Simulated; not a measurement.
**Re: response to strain**

Start from Re in the hcp (Mg type) structure (space group P6_3/mmc, No. 194; relaxed with 0.1 eV smearing).

```
CELL_PARAMETERS angstrom
      2.75189     0.00000     0.00000
     -1.37595     2.38321     0.00000
      0.00000     0.00000     4.44007
ATOMIC_POSITIONS crystal
  Re 0.66667 0.33333 0.75000
  Re 0.33333 0.66667 0.25000
```

Cartesian axes are those of the cell as printed.

Strains are applied to the cell and any free atomic positions relax; under biaxial strain the out-of-plane vector relaxes too.

Calculations: PBEsol/PAW, no spin-orbit coupling.

Candidates:
(a) biaxial strain −1.50 %, plane normal [001], relaxed out of plane
(b) biaxial strain +0.50 %, plane normal [001], relaxed out of plane
(c) biaxial strain +1.00 %, plane normal [001], relaxed out of plane

Notes on the quantities. in-plane stress: mean in-plane stress (compression positive).

**Question.** Order them by in-plane stress, lowest first.

**Answer.** (c) biaxial strain +1.00 %, plane normal [001], relaxed out of plane (-7.2 GPa), (b) biaxial strain +0.50 %, plane normal [001], relaxed out of plane (-3.7 GPa), (a) biaxial strain −1.50 %, plane normal [001], relaxed out of plane (+12.8 GPa)

Stability against distortions was not tested. All final runs are without spin polarisation.
